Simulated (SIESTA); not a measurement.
SIESTA is run on HfO2 (P2_1/c, 12 atoms in the cell), and the run fails. The aim is a self-consistent single point with DFT, GGA PBE, numerical atomic orbitals TZP, PseudoDojo PBE standard norm-conserving potentials (rewritten from UPF to PSML).

Cell that was meant: a = 5.1501 Å, b = 5.1852 Å, c = 5.3418 Å, α = 90.00°, β = 98.95°, γ = 90.00°.

Part of the input:

```
NumberOfAtoms                12
NumberOfSpecies              2
%block ChemicalSpeciesLabel
  1 73 Hf
  2 8 O
%endblock ChemicalSpeciesLabel
LatticeConstant              1.0 Ang
```

Output (repeated stretches shortened):

```
reinit: Reading from file input.fdf

reinit: System Name: HfO2
reinit: System Label: siesta

Species number:   1 Atomic number:   73 Label: Hf

Vna: chval, zval:   13.00000  12.00000
You might have an extra low-lying basis orbital
Total charge in occupied basis states different from valence charge

Stopping Program from Node:    0
Stopping Program from Node:    0
```

Question: From the input and messages shown, name the fault and mend the input.

Answer: The fault is an atomic number that does not match the species' potential; here the program stops on it instead of giving results. To fix it, correct the number. The program stopped before any SCF iteration.

An input that runs soundly differs in these lines (not the only fix; some lines may just follow from the change or write a value another way):
```diff
-  1 73 Hf
+  1 72 Hf
```

With that input, the run converged in 11 iterations: free energy E − TS -9760.6258 eV; top of the valence band (on the code's own zero) -6.42 eV; gap on the k-point mesh 3.93 eV; pressure 2.81 GPa; largest force (vector length) 1.371 eV/Å (DFT, GGA PBE, numerical atomic orbitals TZP, PseudoDojo PBE standard norm-conserving potentials (rewritten from UPF to PSML)).

On the sound input: the starting cell comes from a database of published, mostly measured structures (it also holds non-ambient and calculated ones), without a prior relaxation at this level. Spin-orbit coupling is off. Values carry the incompleteness of an atom-centred basis. Forces in this geometry exceed 1 eV/Å.
